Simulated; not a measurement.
Take SnSe₂ in the CdI2 type structure (space group P-3m1, No. 164; layered, stacked along the Cartesian z axis) as the base.

```yaml
crystal:
  lattice:
    - [3.82584, 0.00000, 0.00000]
    - [-1.91292, 3.31327, 0.00000]
    - [0.00000, 0.00000, 6.23092]
  atoms:
    - { symbol: Sn, position: [0.00000, 0.00000, 0.00000] }
    - { symbol: Se, position: [0.33333, 0.66667, 0.25294] }
    - { symbol: Se, position: [0.66667, 0.33333, 0.74706] }
```

Cartesian axes are those of the cell as printed.

Computed with an electronic-structure code, r2SCAN+rVV10, PAW, cutoff 500 eV, spin-orbit coupling left out.

Base values:

Smallest direct gap: 1.49 eV
Gap character: indirect, valence-band maximum on K–Γ (71 % along), conduction-band minimum on the line L–M, at k = (0, -1/2, 1/3) in the reciprocal basis of the printed cell

The change: compressive biaxial strain of 3.68 % in the plane normal to [001], as in epitaxy on a mismatched substrate; the out-of-plane cell vector and the atoms relax.

Question: Predict the new smallest direct gap and gap character.

Answer: The smallest direct gap decreases by 0.08 eV, from 1.49 eV to 1.41 eV; the gap stays indirect. The conduction-band minimum stays on the line L–M, while the valence-band maximum moves from the line K–Γ to a mesh point in the plane Γ–M–L–A, with an out-of-plane component of 0.167 reciprocal vectors.

Gaps are read on the SCF mesh and a high-symmetry path. Whether these cells are dynamically stable was not tested.
